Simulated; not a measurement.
Output of an unnamed-code run (abridged):

```
WARN dft: RAYON_NUM_THREADS=1 ignored (pool sized by the plan → 1); use --threads N
Pseudopotentials: kind: paw
Pseudopotential: Si, paw, valence charge 4
Pseudopotential: S, paw, valence charge 6
Crystal: 6 atoms, lattice volume = 136.055 Å³
Basis set: ecut = 420.4159175005146 eV, 2687 PW (Γ)
Bands: 22, of which v1, the nominal top of the filled ones, is band 16 counted from 1 (15 counted from 0)
Symmetry: 2 space group operations
Space group: C2 (ITA 5), of the structure as read, at distance tolerance 5.1e-5 Å
k-points: 39 of 125 (time reversal used)
PAW frozen core: Si, regenerated for the run's functional, and the local potential with it
PAW frozen core: S, regenerated for the run's functional, and the local potential with it
Initial density: superposition of atomic densities (neutral atoms: chi_scale 0, normalization atom), corrected by the library's trained network
Initial wavefunctions: pseudopotential atomic-orbital guess
Eigensolver: davidson
Functional: x = slater, c = lda
SCF iter   1: F=—  HF=-4699.169371 eV  |F-HF|=—  |Δ(HF+E_count)|=         —  Δρ=5.04e-3  dr2=2.99e-2  ethr=1.77e-3  ⟨swp⟩=7.7  Hψ=5273  notcnv=0
all-band conjugate gradients solve this SCF's bands
preconditioner: auto → none
SCF iter   2: F=—  HF=-4699.163127 eV  |F-HF|=—  |Δ(HF+E_count)|=   6.24e-3  Δρ=2.37e-3  dr2=5.07e-3  ethr=9.35e-5  ⟨swp⟩=2.0  Hψ=1492  notcnv=0
SCF iter   3: F=—  HF=-4699.162044 eV  |F-HF|=—  |Δ(HF+E_count)|=   1.08e-3  Δρ=2.86e-4  dr2=1.32e-4  ethr=1.58e-5  ⟨swp⟩=1.9  Hψ=1249  notcnv=0
SCF iter   4: F=—  HF=-4699.162009 eV  |F-HF|=—  |Δ(HF+E_count)|=   3.44e-5  Δρ=7.10e-5  dr2=1.14e-5  ethr=4.12e-7  ⟨swp⟩=2.3  Hψ=1356  notcnv=0
SCF iter   5: F=—  HF=-4699.162006 eV  |F-HF|=—  |Δ(HF+E_count)|=   2.85e-6  Δρ=2.21e-5  dr2=4.01e-7  ethr=3.55e-8  ⟨swp⟩=2.0  Hψ=1248  notcnv=0
SCF iter   6: F=-4699.162006 eV  HF=-4699.162006 eV  |F-HF|=5.66e-8  |Δ(HF+E_count)|=   2.86e-8  Δρ=5.02e-6  dr2=7.18e-8  ethr=3.13e-10  ⟨swp⟩=10.3  Hψ=4420  notcnv=0
SCF 1 converged in 6 iterations: F = -4699.162006 eV  dr2 = 7.18e-8
SCF converged after 6 iterations
Free energy (F): -4699.162006 eV
Harris-Foulkes:  -4699.162006 eV  (|F-HF|=5.66e-8)
Internal energy: -4699.162006 eV  (E = F + TS)
E sigma→0 (E₀):  -4699.162006 eV
Fermi energy:    4.729110 eV
--- Per-component energies (eV) ---
  E_band       = -64.432849
  E_kinetic    = 511.913126
  E_local      = -721.182931  (includes V_loc(G=0)·N_el)
  E_nonlocal   = 169.717240
  E_hartree    = 223.951356
  E_xc         = -494.356290
  E_vxc        = -444.950701  (∫ρ·V_xc dr)
  E_paw        = -3247.408364  (= ΣΔE_a)
  E_vpaw       = -27.832409  (= ΣTr[D̂ρ^β])
  E_aug_tail   = 0.000017  (compensation charges beyond the density's cutoff)
  E_ewald      = -1142.577611
  E_core_change = 0.781452  (= ΣΔE_core)
  E_smearing   = -0.000000  (= −TS)
  E_closure    = 0.000000  (closes the sum)
  Σ components = -4699.162006   (vs F -4699.162006, Δ=0.00e0)
--- Forces (eV/Å), atoms counted from 1 ---
  atom   1  Si     0.00000000     0.00000000    -0.67345806
  atom   2  Si     0.00000000     0.00000000     0.19981490
  atom   3  S     -0.13183604     0.03853721     0.12164181
  atom   4  S     -0.22308443    -0.11154998     0.11517916
  atom   5  S      0.13183604    -0.03853721     0.12164181
  atom   6  S      0.22308443     0.11154998     0.11517916
  max |Σ_I F_I| component: 1.21e-6 eV/Å
--- Stress (GPa, compression-positive) ---
       -2.409825      -0.718943       0.000000
       -0.718943      -2.851250       0.000000
        0.000000       0.000000      -2.837585
  P = ⅓ Tr σ = -2.6996 GPa (-26.996 kbar)
  The stress holds the Pulay correction. Without it, at fixed plane waves, as pw.x and ABINIT print it: P = -2.7185 GPa
--- Band table (eV; the first three rows and the last of 39) ---
  k-point 0: bands = ["-10.8941", "-8.6549", "-8.4717", "-8.0808", "-5.1736", "-1.6704", "-1.6177", "-0.9071", "-0.7909", "-0.0019", "1.5057", "1.8321", "1.8577", "2.6513", "2.7472", "3.0485", "6.2221", "7.0393", "7.3982", "8.5891", "8.7220", "9.2835"]
  k-point 1: bands = ["-10.7029", "-8.8882", "-8.5815", "-8.2046", "-4.8357", "-2.3524", "-1.4106", "-0.5912", "-0.1578", "-0.0363", "1.6816", "1.7501", "1.9781", "2.3619", "2.5649", "2.6957", "6.6302", "7.4156", "7.8078", "8.3568", "8.8165", "9.2430"]
  k-point 2: bands = ["-10.1840", "-9.5008", "-8.6259", "-8.4733", "-4.0800", "-3.2189", "-0.8612", "-0.4898", "-0.1400", "0.4888", "1.1341", "1.5986", "2.3032", "2.4854", "2.7881", "2.9121", "6.8963", "6.9267", "7.6054", "7.9824", "8.4190", "8.6136"]
  k-point 38: bands = ["-10.0641", "-9.6347", "-8.6420", "-8.5272", "-3.8582", "-3.0448", "-1.0223", "-0.7303", "0.0944", "0.4224", "1.2307", "1.4206", "2.0074", "2.5117", "2.8240", "3.0669", "6.7078", "6.9049", "7.5192", "8.1698", "8.3922", "8.5193"]
```

The structure:

```
CELL_PARAMETERS angstrom
     -2.79351     2.79351     4.35867
      2.79351    -2.79351     4.35867
      2.79351     2.79351    -4.35867
ATOMIC_POSITIONS crystal
  Si 0.75574 0.25574 0.50000
  Si 0.00000 0.00000 0.00000
  S  0.09201 0.12500 0.46701
  S  0.87500 0.34201 0.96701
  S  0.65799 0.62500 0.53299
  S  0.37500 0.90799 0.03299
```

Write an input that gives this output.

Other spellings and defaults could give the same log, and not every line can be read from it. The input that was run (DFT, LDA (PW92), plane waves, default PAW files made with PBE):

Unnamed-code input:
```yaml
crystal:
  lattice:
    - [-2.79351300, 2.79351300, 4.35866500]
    - [2.79351300, -2.79351300, 4.35866500]
    - [2.79351300, 2.79351300, -4.35866500]
  atoms:
    - { symbol: Si, position: [0.75573600, 0.25573600, 0.50000000] }
    - { symbol: Si, position: [0.00000000, 0.00000000, 0.00000000] }
    - { symbol: S, position: [0.09201000, 0.12500000, 0.46701000] }
    - { symbol: S, position: [0.87500000, 0.34201000, 0.96701000] }
    - { symbol: S, position: [0.65799000, 0.62500000, 0.53299000] }
    - { symbol: S, position: [0.37500000, 0.90799000, 0.03299000] }
basis:
  ecutwfc: 30.9 Ry
kpoints:
  mp_grid: { grid: [5, 5, 5] }
hamiltonian:
  xc: lda
  pseudopotentials: { kind: paw }
scf:
  occupations: { method: fermi_dirac, width: 0.0037 Ry }
output:
  forces: true
  eigenvalues: true
  stress: true
```

The starting cell comes from a database of computed structures (which also holds hypothetical and non-ambient phases and stackings), without a prior relaxation at this level. Its lattice was rescaled by up to half a per cent. One atom was moved a little off its site on purpose. The unnamed code's pressure includes its estimate of the finite-basis (Pulay) stress.

The unnamed code is an electronic-structure program.
